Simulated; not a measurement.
C (space group P-3m1, No. 164; a cell from a computed database, its experimental status unchecked; an AB-stacked graphene bilayer, with wide vacuum between its periodic images along the Cartesian z axis)

```
C
1.0
    2.45538     0.00000     0.00000
   -1.22769     2.12642     0.00000
    0.00000     0.00000    24.12528
C
4
Direct
  0.00000   0.00000   0.56977
  0.00000   0.00000   0.43023
  0.33333   0.66667   0.43022
  0.66667   0.33333   0.56978
```

All numbers come from r2SCAN+rVV10, spin-orbit coupling left out. k-mesh 15×15×2 (Γ-centred); smearing 0.05 eV (Fermi–Dirac).

```yaml
volume_per_atom: 31.49 Å³ (vacuum included, so not a material property)
density: 0.63 g/cm³ (vacuum included, so not a material property)
band_gap: zero
total_energy: -251.463 eV/atom (σ→0; compares only within this code and set-up)
```

Whether these cells are dynamically stable was not tested. This is not the structure that C has at room temperature and ambient pressure.
